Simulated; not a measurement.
Take InP in the zinc blende structure (space group F-43m, No. 216; a = 5.959 Å) as the base. Axes: x, y, z lie along the cube axes.

All numbers come from PBE (PAW; 420 eV plane waves; scalar-relativistic without spin-orbit coupling).

A first run, uniaxial strain ε_xx = −1.09 %, gives secant values C11 ≈ 88 GPa and C12 ≈ 48 GPa from its stress. A second run applies isotropic strain −2.14 %.

Q: What does linear elasticity predict for the bulk modulus −ΔP/(ΔV/V₀) in the second run, and what does the run give?

A: Linear elasticity: (C11 + 2 C12)/3 = 61 GPa. The run gives 72 GPa; any difference comes from nonlinear terms at these strains and numerical noise.

Whether these cells are dynamically stable was not tested.
